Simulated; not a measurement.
Density of states of GaSb (C2/c, 4 atoms in the cell).

```yaml
crystal:
  lattice:
    - [3.43283, -2.50866, 0.00000]
    - [3.43283, 2.50866, 0.00000]
    - [-1.24599, 0.00000, 7.41395]
  atoms:
    - { symbol: Ga, position: [0.00000, 0.50000, 0.00000] }
    - { symbol: Ga, position: [0.50000, 0.00000, 0.50000] }
    - { symbol: Sb, position: [0.58160, 0.41840, 0.25000] }
    - { symbol: Sb, position: [0.41840, 0.58160, 0.75000] }
```

Level of theory: PBE (plane waves, PAW).

SCF settings: basis.ecutwfc = 30.9 Ry; kpoints.mp_grid.grid = 4 4 3; hamiltonian.xc = pbe; hamiltonian.pseudopotentials = {kind: paw}, with the files named one by one; scf.occupations.method = gaussian; scf.occupations.width = 0.0037 Ry. Keys of the DOS step: output.dos.nscf_kmesh.grid = 6 6 5; output.dos.method = {smearing: {sigma: 0.3}} eV.

The starting cell was generated: these elements placed on a structure prototype, without a prior relaxation; it need not be a known phase or ordering of this composition. Spin-orbit coupling is off. The run gives no clean gap (levels at the Fermi energy touch, overlap or are partly filled at this smearing), which alone does not show that the compound is a metal.

Total DOS (both spins), as means of the tabulated values in each energy bin; the zero is the program's Fermi level or highest filled level, and the curve is cut to this window:

```
E (eV) | states/eV/cell
    -7.75 |  0.02
    -7.25 |  0.03
    -6.75 | ####### 0.69
    -6.25 | #################### 2.01
    -5.75 | ############### 1.59
    -5.25 | ############### 1.51
    -4.75 | ########## 1.07
    -4.25 | ####### 0.72
    -3.75 | ########## 1.03
    -3.25 | ################## 1.81
    -2.75 | ######################### 2.54
    -2.25 | ##################### 2.21
    -1.75 | ##################### 2.11
    -1.25 | ############################## 3.08
    -0.75 | #################### 2.03
    -0.25 | #################### 2.01
     0.25 | ############################ 2.92
     0.75 | ##################### 2.17
```

The curve averages 2.01 states/eV/cell in the bin just below zero and 2.92 in the bin just above it.

Keys are those of the program.
